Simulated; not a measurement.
W on the 1x1 (0001) surface of hcp Co, ferromagnetic, one in a 2x2 cell, started at the site 'hollow Co-Co-Co over Co at depth 2.0 Å'

Level of theory: PBE (plane waves to 420 eV, PAW).

Slab: 17 atoms, 6.0 Å thick at the start under the adsorbate (thin: gaps and levels are the slab's own); k 7x7x1, smearing 0.1 eV, dipole-corrected; 8 atoms held, the rest relaxed; start symmetry kept, larger cells not searched; spin-polarised, no spin-orbit, no U, no dispersion correction. At the end it is bonded to 3 Co. In PBE it is, or lies within 0.03 eV of, the lowest of the starts that converged.

```yaml
adsorption energy against an atom of bcc W: 2.92 eV
work_function_of_the_top_face: 3.06 eV
change_of_the_work_function: -1.91 eV
change_of_the_step_from_the_bottom_to_the_top_vacuum_level_against_the_clean_slab: -1.90 eV
energy_released_by_relaxation: 2.78 eV
height of the binding atom over the mean of the host atoms within 0.3 Å of the top one: 1.574 Å
magnetic_moment_of_the_cell: 23.30 μB
nearest_host_atoms_of_the_binding_atom: Co at 2.20 Å, Co at 2.20 Å, Co at 2.20 Å
largest_move_of_a_host_atom: 0.11 Å
cost: about 27 core-minutes (a rough figure)
```

A negative adsorption energy means that the adsorbate is more stable on the surface than in its reference.
